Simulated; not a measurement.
Convergence series on the (001) slab of BaTiO3 (cut from a parent of space group no. 221; 15 atoms in the cell)

```
BaTiO3
1.0
    4.06259     0.00000     0.00000
    0.00000     4.06259     0.00000
    0.00000     0.00000    22.01920
Ba Ti O
3 3 9
Direct
  0.50000   0.50000   0.27249
  0.50000   0.50000   0.45450
  0.50000   0.50000   0.63651
  0.00000   0.00000   0.36349
  0.00000   0.00000   0.54550
  0.00000   0.00000   0.72751
  0.50000   0.00000   0.36349
  0.00000   0.50000   0.36349
  0.00000   0.00000   0.27249
  0.50000   0.00000   0.54550
  0.00000   0.50000   0.54550
  0.00000   0.00000   0.45450
  0.50000   0.00000   0.72751
  0.00000   0.50000   0.72751
  0.00000   0.00000   0.63651
```

Level of theory: PBE, PAW files (plane waves).

The starting cell comes from a database of computed structures (which also holds hypothetical and non-ambient phases and stackings), without a prior relaxation at this level. The slab is cut from that crystal, and its faces are unrelaxed. Its lattice was rescaled in the plane by a random factor within 2.5 % of one. Spin polarisation is off, though cut faces can carry moments; a gap of a slab can lie between surface states. The two faces of this cut differ, and no dipole correction was used. In the base run, forces exceed 1 eV/Å.

Held fixed: kpoints.mp_grid.grid = 5 5 1; hamiltonian.xc = pbe; hamiltonian.pseudopotentials = {kind: paw} (the program's default PAW files); scf.occupations.method = fermi_dirac; scf.occupations.width = 0.1 eV.

ΔF is the free energy per atom less that of the last row (28.0).

| vacuum between outermost atoms (Å) | ΔF (meV/atom) | largest force (eV/Å) | gap on the mesh (eV) | plane waves | iterations |
|---|---|---|---|---|---|
| 3.0 | -57.1 | 1.839 | 1.359 | 4227 | 10 |
| 4.0 | -17.4 | 2.861 | 1.375 | 4511 | 15 |
| 5.0 | -7.2 | 2.958 | 1.439 | 4835 | 16 |
| 6.0 | -4.4 | 2.893 | 1.370 | 5189 | 16 |
| 8.0 | -2.6 | 2.773 | 1.280 | 5829 | 17 |
| 10.0 | -1.80 | 2.701 | 1.229 | 6515 | 16 |
| 12.0 | -1.31 | 2.654 | 1.195 | 7129 | 17 |
| 15.0 | -0.85 | 2.608 | 1.162 | 8099 | 16 |
| 18.0 | -0.54 | 2.579 | 1.140 | 9061 | 17 |
| 22.0 | -0.28 | 2.552 | 1.119 | 10379 | 19 |
| 28.0 | 0.00 | 2.527 | 1.098 | 12279 | 20 |

Gap on the mesh within 0.05 eV of the last row: from vacuum between outermost atoms (Å) = 18.0 on; the one before it is off by 0.064 eV. That is no sign of convergence: the gap is still falling at the last row (1.140, 1.119, 1.098 eV), as can be expected of a slab with two different faces and no dipole correction, so its limit at wide vacuum lies below 1.10 eV.

Gaps are taken between levels on the mesh.

Left out of this page: 1 run of the series outside the window shown, repeating another row's setting, or not comparable.

Keys are those of the program.
